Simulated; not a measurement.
Start from a 32-atom supercell of P in the black-P type structure (space group Cmce, No. 64; a = 3.350 Å, b = 9.898 Å, c = 3.827 Å; layered, stacked along the Cartesian y axis) at its relaxed geometry. At this level the cell shrinks far too much along c (the relaxation started from 4.376 Å) and is a metal, while real black phosphorus is a semiconductor.

Calculations: PBEsol-D3(BJ), without spin-orbit coupling.

One neutral defect a cell, atoms relaxed at fixed cell.

One change was made to it. Results:

```tsv
quantity	base	after
pressure	0.0 GPa	-1.4 GPa
largest displacement of a host atom from its site in the perfect cell	–	0.86 Å
```

Q: What was done to the base?
(A) P interstitial (started 1.84 Å from the nearest host atom)
(B) Al on a P site
(C) P vacancy

A: C, P vacancy. For comparison, the pressure in the other runs: Al on a P site gives -0.1 GPa; P interstitial (started 1.84 Å from the nearest host atom) gives 1.1 GPa.

The defect repeats every 8 to 10 Å, so these are values for a high defect concentration, not for a dilute defect. All final runs are without spin polarisation.
